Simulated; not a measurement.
**By hand: reaction energy**

We look at the reaction energy. Reaction: KV2Se2O (P4/mmm) → V2Se2O (P4/mmm) + K (bcc). A negative value means that the right-hand side lies lower.

V2Se2O (P4/mmm), 5 atoms in the cell, strained: lattice held at the given values; this is a structure built by hand that this text hasn't matched to a measured one; metallic (partly filled levels) with PBE; spin state with PBE: moments up on 1 and down on 1 atoms, net moment 0.0 μB a cell. Conventional cell: a = b = 3.970 Å, c = 7.000 Å, α = β = γ = 90.00°.

KV2Se2O (P4/mmm), 6 atoms in the cell, strained: lattice held at the given values; this is a structure built by hand that this text hasn't matched to a measured one; metallic (partly filled levels) with PBE; spin state with PBE: moments up on 1 and down on 1 atoms, net moment 0.0 μB a cell. Conventional cell: a = b = 3.9700 Å, c = 7.3500 Å, α = β = γ = 90.00°.

The program with PAW potentials; structures come from PBE+D3(BJ) relaxations, nuclei static, no net charge. The program runs with its default PAW set. Other levels take these structures. The lattices are those relaxed with PBE+D3(BJ) or held as stated, so at other levels the solids can be strained, which adds to the spread. The d electrons get no Hubbard U. No search over spin orders was made beyond those shown.

Total energies of the cells in eV, at zero smearing width. They compare only within one column; the weights balance every element.

```tsv
cell	atoms	weight	r2SCAN+D4	RPBE
V2Se2O (P4/mmm)	5	+1	-17364.14474	-17356.81881
K (bcc)	1	+1	-1542.47907	-1542.06650
KV2Se2O (P4/mmm)	6	−1	-18909.38831	-18900.62754
```

r2SCAN+D4: (-17364.14474) + (-1542.47907) − (-18909.38831) = 2.764 eV.

RPBE: (-17356.81881) + (-1542.06650) − (-18900.62754) = 1.742 eV.

What follows from the r2SCAN+D4 value: Per mole of the reaction as written, 2.764 eV × 96.485 = 266.7 kJ.
